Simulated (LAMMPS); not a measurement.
An MD run on Mo (bcc), 250 atoms, at 1740 K and 5 GPa, heated as the crystal.

Model: MD with a machine-learned potential, pair style snap, file Mo_Zuo_JPCA2020.snap; code LAMMPS.

Starting crystal:

Space group Im-3m (No. 229); a = b = c = 3.1500 Å, α = β = γ = 90.00°

```tsv
atom	site	symmetry	x	y	z
Mo	2a	m-3m	0.0000	0.0000	0.0000
```

### Question
What does the simulation give for the state found, the first peak of g(r), the density?

### Answer
state found: crystal; no diffusion seen in 9.0 ps; first peak of g(r): 2.72 Å, height 3.6; density: 9.9693 ± 0.0006 g/cm³.

Caution: a run this short can hold a crystal over, or a liquid under, the potential's own melting point, which these runs don't give.
